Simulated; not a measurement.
Co3Mo, response to strain

Take Co$_{3}$Mo (space group P6_3/mmc, No. 194; weakly magnetic (sensitive to the mesh)) as the base.

```
Co3Mo
1.0
    5.03888     0.00000     0.00000
   -2.51944     4.36380     0.00000
    0.00000     0.00000     4.02988
Co Mo
6 2
Direct
  0.83821   0.67642   0.25000
  0.16179   0.32358   0.75000
  0.16179   0.83821   0.75000
  0.83821   0.16179   0.25000
  0.32358   0.16179   0.25000
  0.67642   0.83821   0.75000
  0.33333   0.66667   0.25000
  0.66667   0.33333   0.75000
```

Cartesian axes are those of the cell as printed.

Strains are applied to the cell and any free atomic positions relax; under biaxial strain the out-of-plane vector relaxes too.

All numbers come from Kohn–Sham DFT with the PBEsol functional, run with PAW and 420 eV plane waves, scalar-relativistic without spin-orbit coupling.

Task: Only one of these ends up non-magnetic. Which?
A) uniaxial strain ε_yy = +1.46 %
B) isotropic strain −3.53 %
C) biaxial strain −3.04 %, plane normal [001], relaxed out of plane

Result: B, isotropic strain −3.53 %. Computed: biaxial strain −3.04 %, plane normal [001], relaxed out of plane: weakly magnetic (sensitive to the mesh); isotropic strain −3.53 %: non-magnetic; uniaxial strain ε_yy = +1.46 %: ferrimagnetic

Other magnetic orders, which the real material may have, were not ruled out. Without a gap, meshes like the base's 11×11×12 leave anisotropic stresses uncertain by several tenths of a GPa, and small strain energies with them. Whether these cells are dynamically stable was not tested. Seeded moments were not kept for the base and isotropic strain −3.53 %.
